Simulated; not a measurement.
# Worked example: self-consistent single point of La₂SeO₂ (P-3m1, 5 atoms in the cell) in the unnamed code

Method of the run: PBEsol, PAW files made with PBE (plane waves; the unnamed code).

This input was run:

Unnamed-code input:
```yaml
crystal:
  lattice:
    - [4.087300, 0.000000, 0.000000]
    - [-2.043650, 3.539706, 0.000000]
    - [0.000000, 0.000000, 7.163840]
  atoms:
    - { symbol: La, position: [0.666667, 0.333333, 0.711580] }
    - { symbol: La, position: [0.333333, 0.666667, 0.288420] }
    - { symbol: Se, position: [0.000000, 0.000000, 0.000000] }
    - { symbol: O, position: [0.666667, 0.333333, 0.375960] }
    - { symbol: O, position: [0.333333, 0.666667, 0.624040] }
basis:
  ecutwfc: 420.0
kpoints:
  mp_grid: { grid: [8, 8, 4] }
hamiltonian:
  xc: pbesol
  pseudopotentials: { paw: { folder: ./paw }, kind: paw }
scf:
  occupations: { method: fixed }
output:
  forces: true
  eigenvalues: true
  stress: true
```

The program printed (abridged):

```
WARN the atoms were moved onto the symmetric positions of the space group found under crystal.symmetry.tolerance 1.0e-5 (fractional …
WARN dft: RAYON_NUM_THREADS=1 ignored (pool sized by the plan → 1); use --threads N
Pseudopotentials: kind: paw
Pseudopotential: La, paw, valence charge 11
Pseudopotential: Se, paw, valence charge 16
Pseudopotential: O, paw, valence charge 6
Crystal: 5 atoms, lattice volume = 103.645 Å³
Basis set: ecut = 420 eV, 2027 PW (Γ), exchange–correlation on 60×60×96 points (8 copies of the dense FFT grid, shifted against one another)
Bands: 30, of which v1, the nominal top of the filled ones, is band 25 counted from 1 (24 counted from 0)
Symmetry: 12 space group operations
Space group: P-3m1 (ITA 164), of the structure as read, at distance tolerance 4.7e-5 Å
k-points: 35 of 256
PAW frozen core: La, regenerated for the run's functional, and the local potential with it
PAW frozen core: Se, regenerated for the run's functional, and the local potential with it
PAW frozen core: O, regenerated for the run's functional, and the local potential with it
Initial density: superposition of atomic densities (chi_scale 0.1, normalization cell, long waves kept (reshape's long-wave potential 0.06 eV rms))
Initial wavefunctions: pseudopotential atomic-orbital guess
Eigensolver: davidson
Functional: x = pbesol(κ = 0.804, μ = 0.12345679012345678), c = pbesol(β = 0.046)
SCF iter   1: F=—  HF=-18880.515522 eV  |F-HF|=—  |Δ(HF+E_count)|=         —  Δρ=7.02e-2  dr2=5.44e0  ethr=3.10e-3  ⟨swp⟩=4.3  Hψ=3993  notcnv=0  defer=48
all-band conjugate gradients solve this SCF's bands
preconditioner: auto → Resta (q_TF=auto, 2.416 Å⁻¹)
SCF iter   2: F=—  HF=-18879.617679 eV  |F-HF|=—  |Δ(HF+E_count)|=   8.98e-1  Δρ=3.42e-2  dr2=1.32e0  ethr=3.10e-3  ⟨swp⟩=6.5  Hψ=3157  notcnv=0  defer=57
SCF iter   3: F=—  HF=-18879.424103 eV  |F-HF|=—  |Δ(HF+E_count)|=   1.94e-1  Δρ=1.54e-2  dr2=3.09e-1  ethr=2.64e-3  ⟨swp⟩=2.8  Hψ=1820  notcnv=0  defer=50
SCF iter   4: F=—  HF=-18879.383894 eV  |F-HF|=—  |Δ(HF+E_count)|=   4.02e-2  Δρ=3.86e-3  dr2=3.41e-2  ethr=6.18e-4  ⟨swp⟩=4.9  Hψ=2095  notcnv=0  defer=96
SCF iter   5: F=—  HF=-18879.382642 eV  |F-HF|=—  |Δ(HF+E_count)|=   1.25e-3  Δρ=1.78e-3  dr2=4.72e-3  ethr=6.82e-5  ⟨swp⟩=5.1  Hψ=2109  notcnv=0  defer=104
SCF iter   6: F=—  HF=-18879.384444 eV  |F-HF|=—  |Δ(HF+E_count)|=   1.80e-3  Δρ=4.99e-4  dr2=3.66e-4  ethr=9.43e-6  ⟨swp⟩=4.2  Hψ=2109  notcnv=0  defer=104
SCF iter   7: F=—  HF=-18879.384437 eV  |F-HF|=—  |Δ(HF+E_count)|=   6.83e-6  Δρ=2.30e-4  dr2=7.01e-5  ethr=7.32e-7  ⟨swp⟩=2.2  Hψ=1965  notcnv=0  defer=104
SCF iter   8: F=—  HF=-18879.384511 eV  |F-HF|=—  |Δ(HF+E_count)|=   7.32e-5  Δρ=4.91e-5  dr2=3.03e-6  ethr=1.40e-7  ⟨swp⟩=3.0  Hψ=2034  notcnv=0  defer=104
SCF iter   9: F=—  HF=-18879.384513 eV  |F-HF|=—  |Δ(HF+E_count)|=   2.56e-6  Δρ=9.89e-6  dr2=1.68e-7  ethr=6.06e-9  ⟨swp⟩=2.0  Hψ=1381  notcnv=0  defer=104
SCF iter  10: F=-18879.384513 eV  HF=-18879.384513 eV  |F-HF|=3.92e-9  |Δ(HF+E_count)|=   1.08e-7  Δρ=2.14e-6  dr2=6.56e-9  ethr=2.00e-10  ⟨swp⟩=18.0  Hψ=6672  notcnv=0
SCF 1 converged in 10 iterations: F = -18879.384513 eV  dr2 = 6.56e-9
SCF converged after 10 iterations
Free energy (F): -18879.384513 eV
Harris-Foulkes:  -18879.384513 eV  (|F-HF|=3.92e-9)
Internal energy: -18879.384513 eV  (E = F + TS)
E sigma→0 (E₀):  -18879.384513 eV
Fermi energy:    9.321595 eV
--- Per-component energies (eV) ---
  E_band       = -414.649148
  E_kinetic    = 819.867997
  E_local      = -3994.921959  (includes V_loc(G=0)·N_el)
  E_nonlocal   = -70.168057
  E_hartree    = 1909.835116
  E_xc         = -512.083656
  E_vxc        = -564.260669  (∫ρ·V_xc dr)
  E_paw        = -13057.973609  (= ΣΔE_a)
  E_vpaw       = -424.838153  (= ΣTr[D̂ρ^β])
  E_aug_tail   = 0.001098  (compensation charges beyond the density's cutoff)
  E_ewald      = -3975.358545
  E_core_change = 1.417100  (= ΣΔE_core)
  E_smearing   = -0.000000  (= −TS)
  E_closure    = 0.000000  (closes the sum)
  Σ components = -18879.384513   (vs F -18879.384513, Δ=0.00e0)
--- Forces (eV/Å), atoms counted from 1 ---
  atom   1  La     0.00000000    -0.00000000    -0.09331503
  atom   2  La     0.00000000     0.00000000     0.09331503
  atom   3  Se     0.00000000     0.00000000     0.00000000
  atom   4  O      0.00000000    -0.00000000     0.03258457
  atom   5  O      0.00000000     0.00000000    -0.03258457
  max |Σ_I F_I| component: 1.85e-17 eV/Å
--- Stress (GPa, compression-positive) ---
       -2.861294       0.000000       0.000000
        0.000000      -2.861294      -0.000000
        0.000000      -0.000000      -2.981114
  P = ⅓ Tr σ = -2.9012 GPa (-29.012 kbar)
  The stress holds the Pulay correction. Without it, at fixed plane waves, as pw.x and ABINIT print it: P = -3.0485 GPa
--- Band table (eV; the first three rows and the last of 35) ---
  k-point 0: bands = ["-36.3920", "-36.3902", "-36.3902", "-36.3705", "-36.3705", "-21.6170", "-21.4804", "-8.3047", "-7.2508", "-5.1830", "-5.1830", "-5.0192", "-5.0192", "-4.9844", "-4.7201", "-1.4014", "6.1292", "6.1292", "6.3566", "6.3566", [...]
  k-point 1: bands = ["-36.3920", "-36.3902", "-36.3902", "-36.3705", "-36.3705", "-21.6136", "-21.4839", "-8.2900", "-7.2543", "-5.2071", "-5.1819", "-5.1819", "-5.0202", "-5.0202", "-4.4716", "-1.4580", "6.0596", "6.0596", "6.3113", "6.4135", [...]
  k-point 2: bands = ["-36.3920", "-36.3902", "-36.3902", "-36.3705", "-36.3705", "-21.6100", "-21.4877", "-8.2748", "-7.2581", "-5.3326", "-5.1807", "-5.1807", "-5.0213", "-5.0213", "-4.3183", "-1.5162", "6.0083", "6.0083", "6.2801", "6.4519", [...]
  k-point 34: bands = ["-36.3919", "-36.3903", "-36.3903", "-36.3704", "-36.3704", "-21.4691", "-21.4520", "-8.6503", "-8.5812", "-5.6979", "-5.5596", "-5.2340", "-5.1794", "-3.8097", "-3.6968", "-1.3919", "5.9983", "6.4374", "6.4966", "6.8615", [...]
```

The run converged in 10 iterations.

The starting cell comes from a database of computed structures (which also holds hypothetical and non-ambient phases and stackings), without a prior relaxation at this level. The unnamed code's pressure includes its estimate of the finite-basis (Pulay) stress.
